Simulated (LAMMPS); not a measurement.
LAMMPS 22 Jul 2025, classical MD, EAM (Finnis-Sinclair form) (Fe_mm.eam.fs): Fe, 1458 atoms.

```yaml
task: MD, nve
potential: EAM (Finnis-Sinclair form), Fe_mm.eam.fs
copies_of_the_repeat_unit: 9×9×9
shape (slab and sphere leave vacuum in the box): bulk
neighbor_skin: 2 Å
neigh_modify: every 1 delay 0 check yes
newton: on (default)
atom_modify sort (bins of 2 Å where set): 1000 (default)
comm_style: brick (default)
box: 25.8 × 25.8 × 25.8 Å
start: generated bcc lattice, warmed in an untimed run
```

All runs start from one configuration, warmed at this fixed volume for 1000 steps under a thermostat at 900 K. The run at the shortest step has a mean temperature of 887 K and a mean pressure of 1.6 GPa.

Each run covers about 2.0 ps at constant energy (mean temperature 887 K at the shortest step); σ is the standard deviation over the printed steps. One run each, on a shared machine, so no times are given.

Steps tried: 0.5 fs, 1 fs, 2 fs, 2.5 fs, 4 fs, 5 fs, 8 fs, 10 fs, 16 fs, 20 fs, 32 fs.

Problem. Up to which step does the ratio σ(E total)/σ(E kinetic) stay under 10 %, and what happens beyond?

Solution. 10 fs. At 16 and 20 fs energy is no longer conserved: the total energy ends 10 and 52 meV/atom higher, and its spread exceeds that of the kinetic energy. At 32 fs the run stops with lost atoms.

| time step | σ(E total)/σ(E kinetic) | last minus first total energy (meV/atom) | mean temperature (K) |
|---|---|---|---|
| 0.5 fs | 0.00011 | under 0.001 | 887 |
| 1 fs | 0.00045 | under 0.001 | 887 |
| 2 fs | 0.0018 | +0.0022 | 887 |
| 2.5 fs | 0.0028 | +0.0012 | 886 |
| 4 fs | 0.0072 | +0.012 | 885 |
| 5 fs | 0.012 | +0.019 | 883 |
| 8 fs | 0.032 | +0.15 | 877 |
| 10 fs | 0.064 | +0.40 | 871 |
| 16 fs | 1.1 | +10 | 860 |
| 20 fs | 2.2 | +52 | 906 |
| 32 fs | stops: Lost atoms | — | — |

The bar is a choice.
